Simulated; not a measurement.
The parent structure is ZnGeP₂ in the chalcopyrite structure (space group I-42d, No. 122).

```xyz
8
Lattice="-2.7500 2.7500 5.4222 2.7500 -2.7500 5.4222 2.7500 2.7500 -5.4222" Properties=species:S:1:pos:R:3 pbc="T T T"
Zn     0.0000     2.7500     2.7111
Zn     0.0000     0.0000     0.0000
Ge     2.7500     0.0000     2.7111
Ge     0.0000     0.0000     5.4222
P      1.3750     1.3936    -1.3556
P      1.3750     1.3564     4.0667
P      4.1063     1.3750     1.3556
P     -1.3564     1.3750     6.7778
```

Cartesian axes are those of the cell as printed.

Calculations: PBE, scalar-relativistic without spin-orbit coupling.

Strains are applied to the cell and any free atomic positions relax.

One change was made to it. Results:

```csv
quantity,base,after
energy relative to the base (free energy F),0 meV/atom,+2.8 meV/atom
shortest interatomic distance,2.360 Å,2.350 Å
```

Question: Which change produced these results?
A. tensor shear ε_yz = −1.33 %
B. uniaxial strain ε_zz = +4.69 %
C. uniaxial strain ε_xx = +2.02 %

Answer: A, tensor shear ε_yz = −1.33 %. For comparison, the shortest interatomic distance in the other runs: uniaxial strain ε_xx = +2.02 % gives 2.371 Å; uniaxial strain ε_zz = +4.69 % gives 2.397 Å.

Whether these cells are dynamically stable was not tested.
